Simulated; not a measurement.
Adsorption energy and surface dipole of O on the 1x1 (0001) surface of WC-type MoN (cut with top plane Mo), one in a 1x1 cell, started at the site 'hollow Mo-Mo-Mo', worked from the runs' numbers; total energies count from the potentials' own zero.

Host crystal: WC-type MoN, a metal or without a clear band gap (PBE).

Method: PBE (plane waves to 420 eV, PAW).

Slab: 8 atoms, 8.4 Å thick at the start under the adsorbate (thin: gaps and levels are the slab's own); k 12x12x1, smearing 0.1 eV, dipole-corrected; 3 atoms held, the rest relaxed; held to the start's symmetry, so lower structures may exist; no spin, no spin-orbit, no U, no dispersion correction. At the end it is bonded to 3 Mo. In PBE this state lies 0.07 eV over the lowest of the starts that converged ('over N at depth 1.4 Å').

```tsv
quantity	value
slab with the adsorbate	-21544.301 eV
clean slab, same cell and mesh	-20975.371 eV
reference, ½ O2(g)	-564.968 eV
area of the cell	7.14 Å²
change of the step from the bottom to the top vacuum level	1.736 eV
```

Task: What is the adsorption energy against this reference?

Result: E(slab + adsorbate) − E(slab) − E(reference) = -3.96 eV, so in this state the adsorbate is more stable than in the reference, at a coverage of 14.00 a nm².

Task: What dipole does adsorption add to the slab along the outward normal (Helmholtz relation, ε₀ = 0.005526 e/(V·Å))?

Result: p = −ε₀·A·ΔV = -0.068 e·Å = -0.33 D; its negative end points to the vacuum, which raises the vacuum level.
